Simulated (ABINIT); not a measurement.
# σxx against uniaxial strain in zinc-blende SiC (space group 216): C11 (ABINIT, PBE)

```
CELL_PARAMETERS angstrom
      0.00000     2.19000     2.19000
      2.15715     0.00000     2.19000
      2.15715     2.19000     0.00000
ATOMIC_POSITIONS crystal
  Si 0.00000 0.00000 0.00000
  C  0.75000 0.75000 0.75000
```

Computed with PBE, norm-conserving pseudopotentials (PseudoDojo nc-sr-05 PBE standard) (plane waves; ABINIT). Settings: pseudos = [Si.upf, C.upf]; ecut = 1442 eV; occopt = 3; tsmear = 0.01 eV; ngkpt = 14 14 14; nshiftk = 1; shiftk = 0 0 0; potentials = PseudoDojo nc-sr-05 PBE standard; nband = 9; kptopt = 1; nstep = 100; tolvrs = 1e-10. The cell above is the first row's. The rows stretch one cube axis (x) by the strain ε and hold the other two. Stress is positive in tension. In all rows fractional positions and the k mesh are held.

| ε (%) | σxx (GPa) |
|---|---|
| -1.5 | -5.78 |
| -1.0 | -3.84 |
| -0.5 | -1.91 |
| 0.0 | 0.01 |
| 0.5 | 1.91 |
| 1.0 | 3.81 |
| 1.5 | 5.70 |
| 2.0 | ? |

Task: Fit σxx against ε with a parabola, and predict the withheld value at ε = 2.0.

Result: Least squares gives σxx = 0.007 + 3.8257·ε - 0.0210·ε². Residuals (row less fit): -0.001, 0.000, 0.001, 0.003, -0.005, -0.002, 0.002; standard error 0.003 (degrees of freedom: 4). The slope at ε = 0, 3.8257 GPa per cent, gives C11 ≈ 100 × 3.8257 = 383 GPa, for the static lattice. At the withheld row, σxx = 0.007 + 3.8257 × 2.0 - 0.0210 × 2.0² = 7.574 GPa. The calculation gives 7.57 GPa, which the fit meets to the printed digits. The row lies outside the fitted rows, so this is an extrapolation. From the scatter of the fitted rows alone, a prediction at this place has a standard error of 0.006 GPa, so the miss is 0.7 times that.

Carrying the step between the two nearest rows on in a straight line would have given 7.59, off by 0.02; series whose last step already gives the withheld value aren't shown. The reference cell has the volume at which an earlier scan in this program and functional put its minimum by a fit. This is the 3C polytype. The runs keep the symmetry of the cell, so they don't test it for distortions. The unstrained cell stands at a pressure of -0.01 GPa, and the constants belong to that pressure. By symmetry this strain leaves no force on the atoms; the largest in the rows is 0.000 eV/Å. Cutoffs and mesh are single choices, not tested for convergence of this quantity. Series with a scatter that would blur these digits, or in which a gap closes, are not shown. Strain series were run only where this level's volume lies within 10 % of a first guess from the measured size.
